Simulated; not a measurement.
**Thickness series in BaGaSnH**

The reference is BaGaSnH (space group P3m1, No. 156; a = 4.555 Å, c = 5.243 Å).

Free-standing slabs (4 atom(s) a layer) normal to the stacking axis with 15 Å of vacuum; in-plane cell relaxed. The two faces differ: one ends on the Ba side, the other on Sn. In the single layer, hydrogen left gallium during relaxation and moved through the barium plane to the outer side, so its structure differs from that of the thicker slabs.

All numbers come from an electronic-structure code, PBE-D3(BJ), PAW, cutoff 420 eV, scalar-relativistic without spin-orbit coupling.

Notes on the quantities. excess energy per area of both faces: slab less bulk energy over the cell's area: the sum of the surface energies of the two unlike faces; uncertain by up to 0.1 J/m².

```json
[
 {"change": "base", "excess energy per area of both faces": "–", "thickness between the outermost nuclei": "–", "band gap": "0.26 eV", "in-plane lattice parameter a": "455.5 pm"},
 {"change": "1 layer", "excess energy per area of both faces": "1.68 J/m²", "thickness between the outermost nuclei": "3.65 Å", "band gap": "0.19 eV", "in-plane lattice parameter a": "447.3 pm"},
 {"change": "2 layers", "excess energy per area of both faces": "___", "thickness between the outermost nuclei": "___", "band gap": "zero", "in-plane lattice parameter a": "___"},
 {"change": "3 layers", "excess energy per area of both faces": "2.2 J/m²", "thickness between the outermost nuclei": "13.50 Å", "band gap": "zero", "in-plane lattice parameter a": "454.2 pm"},
 {"change": "4 layers", "excess energy per area of both faces": "2.2 J/m²", "thickness between the outermost nuclei": "18.75 Å", "band gap": "zero", "in-plane lattice parameter a": "454.7 pm"}
]
```

Q: Some entries are withheld; estimate them.

A: 
- 2 layers, excess energy per area of both faces: 2.1 J/m²
- 2 layers, thickness between the outermost nuclei: 8.27 Å
- 2 layers, in-plane lattice parameter a: 452.5 pm

Slab and bulk use different k-meshes, which limits the precision of the excess energy. Whether these cells are dynamically stable was not tested. The final runs are not spin-polarised. The zero or small gap of BaGaSnH can change with the level of theory.
